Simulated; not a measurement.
## PbTiO3 under a change: electrons 2.0×10^22 cm⁻³

Start from PbTiO$_{3}$ (space group P4mm, No. 99; a = 3.839 Å, c = 4.781 Å).

Now apply this change: 1.41 electrons added to each cell, a density of 2.0×10^22 cm⁻³, with a uniform compensating background at fixed cell and a 300 K Fermi–Dirac width.

Method: PBE/PAW, scalar-relativistic without spin-orbit coupling. k-mesh 12×12×10 (Γ-centred); smearing 0.0259 eV (Fermi–Dirac).

The gap between the host's bands grows by 0.11 eV, from 1.97 eV to 2.08 eV and the gap character changes from indirect, X → Z to indirect, M → X. The largest internal atomic displacement amounts to 0.190 Å and the Fermi level relative to the doped band's edge (positive inside the band; to 0.05 eV) is +1.10 eV.

Final structure:

```xyz
5
Lattice="3.8390 0.0000 0.0000 0.0000 3.8390 0.0000 0.0000 0.0000 4.7815" Properties=species:S:1:pos:R:3 pbc="T T T"
Ti     1.9195     1.9195     2.3286
Pb     0.0000     0.0000     0.0019
O      1.9195     1.9195     4.1441
O      1.9195     0.0000     1.7976
O      0.0000     1.9195     1.7976
```
Cell charge -1.40942.

Cost of the whole job for the changed cell (relaxation, final SCF and bands): roughly 4 core-minutes.

Carriers are added with a uniform compensating background; total energy and stress of such cells depend on the potential's zero and are not compared; many-body gap narrowing is missing at this level. With Pb present, leaving out spin-orbit coupling can change the band edges. Stability against distortions was not tested. The final runs are not spin-polarised.
